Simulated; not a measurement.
L1₀ (CuAu-type) FePd: bulk modulus by level of theory

No measured value is used here.

| level (code) | value (GPa) | cell (Å³/atom) |
|---|---|---|
| LDA | 220 | 12.75 |
| PBE | 166 | 13.86 |
| PBEsol | 196 | 13.19 |
| revPBE | ___ | 14.17 |
| PBE-D3(BJ) | 185 | 13.39 |
| PBE-D4 | ___ | 13.51 |
| r²SCAN+rVV10 | 184 | 13.53 |

Problem. What belongs in the gaps?

Solution. 
- revPBE, value (GPa): 152
- PBE-D4, value (GPa): 180

Spin-polarised runs: LDA (parallel moments), PBE (parallel moments), PBEsol (parallel moments), revPBE (parallel moments), PBE-D3(BJ) (parallel moments), PBE-D4 (parallel moments), r²SCAN+rVV10 (parallel moments). Each level is taken at its own relaxed cell. Cutoffs differ between the levels. The program's density-functional and Hartree–Fock values are scalar-relativistic unless marked +SOC, with PAW data made under PBE.
